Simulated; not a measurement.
Abridged output:

```
Relaxation: its limit of steps is 50 (relax.max_steps)
Pseudopotential: Li, paw, valence charge 3
Pseudopotential: Mg, paw, valence charge 10
Pseudopotential: Br, paw, valence charge 7
Crystal: 7 atoms, lattice volume = 162.351 Å³
Basis set: ecut = 420 eV, 3177 PW (Γ), exchange–correlation on 96×90×54 points (8 copies of the dense FFT grid, shifted against one another)
Bands: 29, of which v1, the nominal top of the filled ones, is band 22 counted from 1 (21 counted from 0)
Symmetry: 2 space group operations
k-points: 113 of 225
Functional: x = pbesol(κ = 0.804, μ = 0.12345679012345678), c = pbesol(β = 0.046)
SCF iter   1: F=—  HF=-13274.675439 eV  |F-HF|=—  |Δ(HF+E_count)|=         —  Δρ=2.14e-3  dr2=9.54e-3  ethr=1.77e-3  ⟨swp⟩=11.5  Hψ=20083  notcnv=0
SCF iter   2: F=—  HF=-13274.673382 eV  |F-HF|=—  |Δ(HF+E_count)|=   2.06e-3  Δρ=1.08e-3  dr2=2.46e-3  ethr=2.17e-5  ⟨swp⟩=2.7  Hψ=6880  notcnv=0  defer=12
SCF 1 converged in 8 iterations: F = -13274.673072 eV  dr2 = 1.14e-10
relax step   1: F+E_penalty+E_count = -13274.67307166 eV  Δ(F+E_penalty+E_count) = +0.000e0 eV  max|allowed force component| = 7.050e-2 eV/Å  Δτ_max = 0.0000 Å  (8 SCF iters, accepted)
Crystal: 7 atoms, lattice volume = 162.351 Å³
SCF iter   1: F=—  HF=-13274.676330 eV  |F-HF|=—  |Δ(HF+E_count)|=         —  Δρ=8.81e-4  dr2=1.66e-3  ethr=3.68e-6  ⟨swp⟩=3.0  Hψ=12583  notcnv=0  defer=293
SCF iter   2: F=—  HF=-13274.676088 eV  |F-HF|=—  |Δ(HF+E_count)|=   2.42e-4  Δρ=5.04e-4  dr2=5.45e-4  ethr=3.68e-6  ⟨swp⟩=1.0  Hψ=2984  notcnv=0  defer=293
SCF 2 converged in 7 iterations: F = -13274.676025 eV  dr2 = 2.64e-10
relax step   2: F+E_penalty+E_count = -13274.67602512 eV  Δ(F+E_penalty+E_count) = -2.953e-3 eV  max|allowed force component| = 8.459e-2 eV/Å  Δτ_max = 0.0403 Å  (7 SCF iters, accepted)
Crystal: 7 atoms, lattice volume = 162.351 Å³
SCF iter   1: F=—  HF=-13274.678130 eV  |F-HF|=—  |Δ(HF+E_count)|=         —  Δρ=2.67e-4  dr2=1.56e-4  ethr=5.07e-6  ⟨swp⟩=3.0  Hψ=8875  notcnv=0  defer=293
SCF iter   2: F=—  HF=-13274.678102 eV  |F-HF|=—  |Δ(HF+E_count)|=   2.78e-5  Δρ=1.53e-4  dr2=5.45e-5  ethr=3.54e-7  ⟨swp⟩=1.8  Hψ=4428  notcnv=0  defer=293
SCF 3 converged in 6 iterations: F = -13274.678079 eV  dr2 = 2.48e-10
relax step   3: F+E_penalty+E_count = -13274.67807930 eV  Δ(F+E_penalty+E_count) = -2.054e-3 eV  max|allowed force component| = 1.131e-2 eV/Å  Δτ_max = 0.0158 Å  (6 SCF iters, accepted)
[...]
Internal energy: -13274.678236 eV  (E = F + TS)
E sigma→0 (E₀):  -13274.678236 eV
Fermi energy:    4.624219 eV
--- Forces (eV/Å), atoms counted from 1 ---
  atom   1  Li     0.00000000     0.00000000     0.00000000
  atom   2  Li     0.00000000     0.00000000     0.00000000
  atom   3  Mg     0.00000000     0.00000000     0.00000000
  atom   4  Br    -0.00093651     0.00036822     0.00051493
  atom   5  Br     0.00093651    -0.00036822    -0.00051493
  atom   6  Br    -0.00137589    -0.00070842    -0.00050388
  atom   7  Br     0.00137589     0.00070842     0.00050388
--- Stress (GPa, compression-positive) ---
        0.266313       0.370213       0.031618
        0.370213      -0.345331      -0.419621
        0.031618      -0.419621      -0.816898
  P = ⅓ Tr σ = -0.2986 GPa (-2.986 kbar)
--- Relaxed structure (4 steps of the walk, 4 accepted, 0 SCFs on fresh bases) ---
  atoms:
    - { symbol: Li, position: [-2.7755575615628914e-17, 0.49999999999999994, 0.5000000000000001] }
    - { symbol: Li, position: [0.5000000000000001, 2.0166160408230382e-17, 0.5000000000000001] }
    - { symbol: Mg, position: [0.0, 0.0, 0.0] }
    - { symbol: Br, position: [0.23994181197827116, 0.2445833738889283, 0.5025367155998778] }
    - { symbol: Br, position: [0.7600581880217288, 0.7554166261110716, 0.49746328440012244] }
    - { symbol: Br, position: [0.7583877861221637, 0.2416289089085009, -0.008115551071339999] }
    - { symbol: Br, position: [0.24161221387783635, 0.7583710910914991, 0.008115551071339999] }
```

Problem. What was computed, and what are the main results?

Solution. Li2MgBr4, 7 atoms in the cell, with PBEsol, no spin-orbit coupling. The last SCF converged to F = -13274.678236 eV, or -1896.3826 eV per atom, at a pressure of -0.30 GPa. The total energy compares only with runs of the same code, potentials and settings.

The cells carry an imposed strain or load. No phonon test of stability was made. The cell was made from Li2MgBr4 (space group Cmmm, No. 65; a cell from a computed database, its experimental status unchecked) by this change: strain tensor (xx, yy, zz, yz, xz, xy) = (−1.43, +1.04, +1.64, +1.39, −0.31, −1.43) %.

Keys are those of the program.
